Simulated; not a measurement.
# Response to strain in BaAg2GeS4

Start from BaAg$_{2}$GeS$_{4}$ (space group I-42m, No. 121).

```xyz
8
Lattice="-3.4230 3.4230 4.1397 3.4230 -3.4230 4.1397 3.4230 3.4230 -4.1397" Properties=species:S:1:pos:R:3 pbc="T T T"
Ge     0.0000     0.0000     4.1397
Ag     0.0000     3.4230     2.0699
Ag     3.4230     0.0000     2.0699
S      1.2983     1.2983     2.8478
S      1.2983    -1.2983     5.4316
S      2.1246     2.1246    -1.2919
S     -1.2983     1.2983     5.4316
Ba     0.0000     0.0000     0.0000
```

Cartesian axes are those of the cell as printed.

Strains are applied to the cell and any free atomic positions relax; under biaxial strain the out-of-plane vector relaxes too.

Calculations: PBE, PAW, 420 eV (no spin-orbit coupling).

Notes on the quantities. in-plane stress: mean in-plane stress (compression positive).

```csv
change,band gap,in-plane stress,width of the top valence band,smallest direct gap
base,0.55 eV,–,1.29 eV,1.22 eV
"biaxial strain +0.75 %, plane normal [001], relaxed out of plane",0.48 eV,-0.6 GPa,1.35 eV,1.18 eV
"biaxial strain +1.50 %, plane normal [001], relaxed out of plane",0.41 eV,-1.1 GPa,1.40 eV,1.15 eV
"biaxial strain +2.25 %, plane normal [001], relaxed out of plane",0.35 eV,-1.7 GPa,1.44 eV,1.14 eV
"biaxial strain +3.00 %, plane normal [001], relaxed out of plane",0.30 eV,-2.2 GPa,1.47 eV,1.15 eV
```

Stability against distortions was not tested.
